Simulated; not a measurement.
```yaml
crystal:
  lattice:
    - [3.21813, 0.00000, 0.00000]
    - [0.00000, 5.24372, 0.00000]
    - [0.00000, 0.00000, 17.27401]
  atoms:
    - { symbol: Mg, position: [0.00000, 0.00196, 0.99966] }
    - { symbol: O, position: [0.00000, 0.38105, 0.00042] }
    - { symbol: Mg, position: [0.50000, 0.50196, 0.05569] }
    - { symbol: O, position: [0.50000, 0.88105, 0.05492] }
    - { symbol: Zn, position: [0.50000, 0.99825, 0.16484] }
    - { symbol: O, position: [0.50000, 0.38040, 0.16442] }
    - { symbol: Zn, position: [0.00000, 0.49577, 0.22275] }
    - { symbol: O, position: [0.00000, 0.87827, 0.22250] }
    - { symbol: Zn, position: [0.00000, 0.99611, 0.33205] }
    - { symbol: O, position: [0.00000, 0.37730, 0.33202] }
    - { symbol: Zn, position: [0.50000, 0.49628, 0.38942] }
    - { symbol: O, position: [0.50000, 0.87732, 0.38960] }
    - { symbol: Zn, position: [0.50000, 0.99613, 0.49906] }
    - { symbol: O, position: [0.50000, 0.37716, 0.49882] }
    - { symbol: Zn, position: [0.00000, 0.49613, 0.55629] }
    - { symbol: O, position: [0.00000, 0.87716, 0.55652] }
    - { symbol: Zn, position: [0.00000, 0.99628, 0.66592] }
    - { symbol: O, position: [0.00000, 0.37732, 0.66574] }
    - { symbol: Zn, position: [0.50000, 0.49611, 0.72330] }
    - { symbol: O, position: [0.50000, 0.87730, 0.72332] }
    - { symbol: Zn, position: [0.50000, 0.99577, 0.83259] }
    - { symbol: O, position: [0.50000, 0.37827, 0.83284] }
    - { symbol: Zn, position: [0.00000, 0.49825, 0.89051] }
    - { symbol: O, position: [0.00000, 0.88040, 0.89092] }
```

Calculation: PBE (plane waves to 420 eV, PAW). Scalar-relativistic, without spin–orbit coupling; PBE gaps are too small against experiment. Its k-point mesh 7×5×2, Fermi–Dirac width 0.01 eV.

Q: This cell holds two materials in layers. Name them, and give its gap.

A: A (10-10) superlattice of 1 layers of MgO and 5 of ZnO (both in the wurtzite type), in-plane lattice that of GaN; the cell holds Mg2O12Zn10 (MgO held in this type, which need not be the stable form).
```
Item                                                                                             Result
----------------------------------------------------------------------  -------------------------------
strain of bulk ZnO held on this lattice, in plane and along the normal  -1.87 and -0.95 %, then +1.53 %
PBE gap of the superlattice over the mesh and listed points off it                              0.97 eV
```
